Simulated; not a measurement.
The reference is InAs in the zinc blende structure (space group F-43m, No. 216; a = 6.186 Å). Axes: x, y, z lie along the cube axes.

Computed with PBE (plane waves to 420 eV, PAW, spin-orbit coupling left out).

Free-standing slabs (2 atom(s) a layer) normal to [110] with 15 Å of vacuum; in-plane cell held at bulk.

One change was made to it. Results:

```csv
quantity,base,after
gap character,–,direct at Γ
excess energy per area of both faces (slab less bulk energy over the cell's area: twice a surface energy) (uncertain by up to 0.08 J/m²),–,0.9 J/m²
band gap,zero,0.39 eV
"valence-band top at Γ (three highest levels, from the VBM)",–,"0.00, -0.14, -0.30 eV"
```

**Question.** Which change produced these results?
A. 6 layers
B. 5 layers
C. 7 layers
D. 2 layers

**Answer.** C, 7 layers. For comparison, the band gap in the other runs: 5 layers gives 0.58 eV; 6 layers gives 0.50 eV; 2 layers gives 1.50 eV.

Slab and bulk use different k-meshes, which limits the precision of the excess energy. Whether these cells are dynamically stable was not tested. All final runs are without spin polarisation. A zero or small gap of InAs can be the functional's error rather than a property of the material. k-point labels follow each cell's own Brillouin zone.

The program is a quantum-chemistry and plane-wave code.
